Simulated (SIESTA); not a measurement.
## Input and output of a self-consistent single point for the (111) slab of ZrO2 (cut from a parent of space group no. 225; 24 atoms in the cell) (SIESTA)

Method of the run: GGA PBE, numerical atomic orbitals DZP, PseudoDojo PBE standard norm-conserving potentials (rewritten from UPF to PSML) in SIESTA.

Input as run:

```
# files in the folder: Zr.psml O.psml (PseudoDojo PBE standard)
SystemName  ZrO2
SystemLabel zro2

NumberOfAtoms                24
NumberOfSpecies              2
%block ChemicalSpeciesLabel
  1 40 Zr
  2 8 O
%endblock ChemicalSpeciesLabel
LatticeConstant              7.239591 Ang
%block LatticeVectors
     1.000000000    0.000000000    0.000000000
     0.500000069    0.866025443    0.000000000
     0.000000000    0.000000000    2.818971403
%endblock LatticeVectors
AtomicCoordinatesFormat      Bohr
%block AtomicCoordinatesAndAtomicSpecies
    14.535891075   11.354290276   16.506208922  1
     4.275257419    5.430310680   16.506208922  1
    11.115679541    5.430310680   16.506208922  1
     7.695468952   11.354290276   16.506208922  1
     7.695475478    7.404974495   22.059699774  1
    11.115686067    1.480994899   22.059699774  1
     4.275263944    1.480994899   22.059699774  1
    14.535897600    7.404974495   22.059699774  1
    11.115693537    9.379638309   15.117797643  2
    14.535897600    7.404974495   17.894581635  2
    14.535904126    3.455658714   15.117797643  2
     4.275263944    1.480994899   17.894581635  2
     7.695482003    3.455658714   15.117797643  2
    11.115686067    1.480994899   17.894581635  2
    17.956115659    9.379638309   15.117797643  2
     7.695475478    7.404974495   17.894581635  2
     4.275257419    5.430310680   20.671327061  2
     7.695482003    3.455658714   23.448111053  2
    14.535891075   11.354290276   20.671327061  2
    17.956115659    9.379638309   23.448111053  2
     7.695468952   11.354290276   20.671327061  2
    11.115693537    9.379638309   23.448111053  2
    11.115679541    5.430310680   20.671327061  2
    14.535904126    3.455658714   23.448111053  2
%endblock AtomicCoordinatesAndAtomicSpecies

XC.functional                GGA
XC.authors                   PBE
PAO.BasisSize                DZP
PAO.EnergyShift              0.01 Ry
MeshCutoff                   300 Ry
%block kgrid.MonkhorstPack
    5   0   0  0.0
    0   5   0  0.0
    0   0   1  0.0
%endblock kgrid.MonkhorstPack
OccupationFunction           FD
ElectronicTemperature        580.23 K

MaxSCFIterations             150
SCF.Mixer.Method             Pulay
SCF.Mixer.Weight             0.25
SCF.Mixer.History            6
SCF.DM.Tolerance             1.0E-04
Diag.ParallelOverK           true
WriteForces                  true
```

The program printed (abridged):

```
reinit: Reading from file input.fdf

reinit: System Name: ZrO2
reinit: System Label: zro2

coor:   Atomic-coordinates input format  =     Cartesian coordinates
coor:                                            (in Bohr units)

siesta: Atomic coordinates (Bohr) and species
siesta:     14.53589  11.35429  16.50621  1        1
siesta:      4.27526   5.43031  16.50621  1        2
siesta:     11.11568   5.43031  16.50621  1        3
siesta:      7.69547  11.35429  16.50621  1        4
siesta:      7.69548   7.40497  22.05970  1        5
siesta:     11.11569   1.48099  22.05970  1        6
siesta:      4.27526   1.48099  22.05970  1        7
siesta:     14.53590   7.40497  22.05970  1        8
siesta:     11.11569   9.37964  15.11780  2        9
siesta:     14.53590   7.40497  17.89458  2       10
siesta:     14.53590   3.45566  15.11780  2       11
siesta:      4.27526   1.48099  17.89458  2       12
siesta:      7.69548   3.45566  15.11780  2       13
siesta:     11.11569   1.48099  17.89458  2       14
siesta:     17.95612   9.37964  15.11780  2       15
siesta:      7.69548   7.40497  17.89458  2       16
siesta:      4.27526   5.43031  20.67133  2       17
siesta:      7.69548   3.45566  23.44811  2       18
siesta:     14.53589  11.35429  20.67133  2       19
siesta:     17.95612   9.37964  23.44811  2       20
siesta:      7.69547  11.35429  20.67133  2       21
siesta:     11.11569   9.37964  23.44811  2       22
siesta:     11.11568   5.43031  20.67133  2       23
siesta:     14.53590   3.45566  23.44811  2       24

siesta: System type = slab

initatomlists: Number of atoms, orbitals, and projectors:     24   360   352

siesta: ******************** Simulation parameters ****************************
redata: Spin configuration                          = none
redata: Time-Reversal Symmetry                      = T
redata: Number of Atomic Species                    =        2
   [... lines left out ...]
diag: Parallel distribution                         =     1 x     1
diag: Used triangular part                          = Lower
diag: Absolute tolerance                            =  0.100E-15
diag: Orthogonalization factor                      =  0.100E-05
diag: Memory factor                                 =  1.0000

superc: Internal auxiliary supercell:     3 x     5 x     1  =      15
superc: Number of atoms, orbitals, and projectors:    360   5400   5280

                        Single-point calculation

superc: Internal auxiliary supercell:     3 x     5 x     1  =      15
superc: Number of atoms, orbitals, and projectors:    360   5400   5280

outcell: Unit cell vectors (Ang):
        7.239591    0.000000    0.000000
        3.619796    6.269670    0.000000
        0.000000    0.000000   20.408200

outcell: Cell vector modules (Ang)   :    7.239591    7.239591   20.408200
outcell: Cell angles (23,13,12) (deg):     90.0000     90.0000     60.0000
outcell: Cell volume (Ang**3)        :    926.3251
new_DM -- step:     1
Initializing Density Matrix...

Attempting to read DM from file... Failed...
DM filled with atomic data:

InitMesh: MESH = 72 x 72 x 216 = 1119744
InitMesh: Mesh cutoff (required, used) =   300.000   309.599 Ry

stepf: Fermi-Dirac step function
        iscf     Eharris(eV)        E_KS(eV)     FreeEng(eV)     dDmax    Ef(eV) dHmax(eV)
   scf:    1   -18107.830486   -18195.260590   -18195.260590  1.802698 -6.638180 11.035454
   scf:    2   -18271.656886   -18244.499053   -18244.499053  0.172351 -4.485767  2.825966
   scf:    3   -18248.189351   -18247.671064   -18247.671064  0.060202 -3.966923  0.773731
   scf:    4   -18247.946670   -18247.858726   -18247.858726  0.023415 -4.117346  0.560465
   scf:    5   -18248.007354   -18247.948340   -18247.948340  0.028311 -4.318215  0.103641
   scf:    6   -18247.908591   -18247.938806   -18247.938806  0.007606 -4.263272  0.176173
   scf:    7   -18247.896279   -18247.941012   -18247.941012  0.006614 -4.338048  0.156271
   scf:    8   -18247.961468   -18247.956082   -18247.956082  0.003122 -4.293634  0.012702
   scf:    9   -18247.956165   -18247.956149   -18247.956149  0.000330 -4.290259  0.000929
   scf:   10   -18247.956150   -18247.956150   -18247.956150  0.000046 -4.290059  0.000629
SCF Convergence by DM+H criterion
max |DM_out - DM_in|         :     0.0000464382
max |H_out - H_in|      (eV) :     0.0006285652
SCF cycle converged after 10 iterations

Using DM_out to compute the final energy and forces

siesta: E_KS(eV) =           -18247.9561

siesta: E_KS - E_eggbox =    -18247.9561

siesta: Atomic forces (eV/Ang):
     1    0.000076    0.000044    0.953775
     2    0.000076    0.000044    0.953775
     3    0.000076    0.000044    0.953775
   [... 21 lines left out ...]
   Tot    0.000001   -0.000000   -0.000000
   Max    0.953775
   Res    0.444918    sqrt( Sum f_i^2 / 3N )
   Max    0.953775    constrained

Stress tensor Voigt[x,y,z,yz,xz,xy] (kbar):       47.61       47.59       10.76        0.00        0.00        0.01
(Free)E + p*V (eV/cell)   -18268.3783
Target enthalpy (eV/cell)   -18247.9561

siesta: Program's energy decomposition (eV):
siesta: Ebs     =     -3971.137582
siesta: Eions   =     27462.388377
siesta: Ena     =      5110.882817
siesta: Ekin    =      7914.014765
siesta: Enl     =        23.085951
siesta: Eso     =         0.000000
siesta: Edftu   =         0.000000
siesta: DEna    =       147.490498
siesta: DUscf   =        14.275948
siesta: DUext   =         0.000000
siesta: Ex      =     -3725.007212
siesta: Ec      =      -270.310539
siesta: Exc     =     -3995.317751
siesta: Eharris =    -18247.956150
siesta: Etot    =    -18247.956150
siesta: FreeEng =    -18247.956150

siesta: Atomic forces (eV/Ang):
siesta:      1    0.000076    0.000044    0.953775
siesta:      2    0.000076    0.000044    0.953775
siesta:      3    0.000076    0.000044    0.953775
siesta:      4    0.000076    0.000044    0.953775
siesta:      5   -0.000076   -0.000044   -0.953774
siesta:      6   -0.000076   -0.000044   -0.953775
siesta:      7   -0.000076   -0.000044   -0.953775
siesta:      8   -0.000076   -0.000044   -0.953774
siesta:      9   -0.000087   -0.000050   -0.539913
siesta:     10    0.000192    0.000111    0.761822
siesta:     11   -0.000087   -0.000050   -0.539913
siesta:     12    0.000192    0.000111    0.761822
siesta:     13   -0.000087   -0.000050   -0.539913
siesta:     14    0.000192    0.000111    0.761822
siesta:     15   -0.000087   -0.000050   -0.539913
siesta:     16    0.000192    0.000111    0.761822
siesta:     17   -0.000136   -0.000079   -0.761822
siesta:     18    0.000032    0.000018    0.539913
siesta:     19   -0.000136   -0.000079   -0.761822
siesta:     20    0.000032    0.000018    0.539913
siesta:     21   -0.000136   -0.000079   -0.761822
siesta:     22    0.000032    0.000018    0.539913
siesta:     23   -0.000136   -0.000079   -0.761822
siesta:     24    0.000032    0.000018    0.539913
siesta: ----------------------------------------
siesta:    Tot    0.000001   -0.000000   -0.000000

siesta: Stress tensor (static) (eV/Ang**3):
siesta:     0.029716    0.000008    0.000001
siesta:     0.000008    0.029706    0.000000
siesta:     0.000001    0.000000    0.006717

siesta: Cell volume =        926.325066 Ang**3

siesta: Pressure (static):
siesta:                Solid            Molecule  Units
siesta:          -0.00024012         -0.00021593  Ry/Bohr**3
siesta:          -0.02204637         -0.01982612  eV/Ang**3
siesta:         -35.32217804        -31.76495039  kBar

siesta: Electric dipole (a.u.)  =   -0.000000   -0.000000   -0.000000
siesta: Electric dipole (Debye) =   -0.000000   -0.000000   -0.000000
```

The run converged in 10 iterations.

The starting cell comes from a database of computed structures (which also holds hypothetical and non-ambient phases and stackings), without a prior relaxation at this level. The slab is cut from that crystal, and its faces are unrelaxed. Its lattice was rescaled in the plane by a random factor within 2.5 % of one. Spin polarisation is off, though cut faces can carry moments; a gap of a slab can lie between surface states. Values carry the incompleteness of an atom-centred basis.

Cost on one core of a shared machine: roughly 50 s.
